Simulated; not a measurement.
A computed series for Li: response to strain

Start from Li in the bcc (W type) structure (space group Im-3m, No. 229; a = 3.477 Å; relaxed with 0.1 eV smearing). Axes: x, y, z lie along the cube axes.

Strains are applied to the cell and any free atomic positions relax; under biaxial strain the out-of-plane vector relaxes too.

All numbers come from r2SCAN (PAW, without spin-orbit coupling).

Notes on the quantities. pressure: mean of the normal stresses, compression positive; energy relative to the base: free energy F.

| case | pressure | volume per atom | energy relative to the base | space group |
|---|---|---|---|---|
| base | 0.0 GPa | 21.03 Å³ | 0 meV/atom | Im-3m (No. 229) |
| biaxial strain −1.28 %, plane normal [001], relaxed out of plane | 0.0 GPa | 20.99 Å³ | +0.1 meV/atom | I4/mmm (No. 139) |
| isotropic strain −0.91 % | 0.4 GPa | 20.46 Å³ | +0.7 meV/atom | Im-3m (No. 229) |
| uniaxial strain ε_xx = +1.25 % | -0.2 GPa | 21.29 Å³ | +0.1 meV/atom | I4/mmm (No. 139) |
| uniaxial strain ε_yy = +0.69 % | -0.1 GPa | 21.17 Å³ | 0.0 meV/atom | I4/mmm (No. 139) |
| tensor shear ε_xy = +0.42 % | 0.0 GPa | 21.03 Å³ | 0.0 meV/atom | Fmmm (No. 69) |

Stability against distortions was not tested.
